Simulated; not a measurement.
Take NaF in the rock salt structure (space group Fm-3m, No. 225) as the base.

```
CELL_PARAMETERS angstrom
      0.00000     2.35059     2.35059
      2.35059     0.00000     2.35059
      2.35059     2.35059     0.00000
ATOMIC_POSITIONS crystal
  Na 0.00000 0.00000 0.00000
  F  0.50000 0.50000 0.50000
```

Cartesian axes are those of the cell as printed.

Method: Kohn–Sham DFT with the PBE functional, run with PAW and 420 eV plane waves, without spin-orbit coupling.

Strains are applied to the cell and any free atomic positions relax.

One change was made to it. Results:

| quantity | base | after |
|---|---|---|
| electron mass | 0.56 mₑ (at Γ) | 0.57 mₑ (at Γ) |
| band gap | 6.09 eV | 6.01 eV |

Task: Which of these changes matches the shifts?
(A) uniaxial strain ε_zz = +3.00 %
(B) uniaxial strain ε_zz = +1.50 %
(C) uniaxial strain ε_zz = +0.50 %

Result: B, uniaxial strain ε_zz = +1.50 %. For comparison, the band gap in the other runs: uniaxial strain ε_zz = +3.00 % gives 5.93 eV; uniaxial strain ε_zz = +0.50 % gives 6.06 eV.

Effective masses come from finite differences of ±0.01 Å⁻¹. Stability against distortions was not tested.
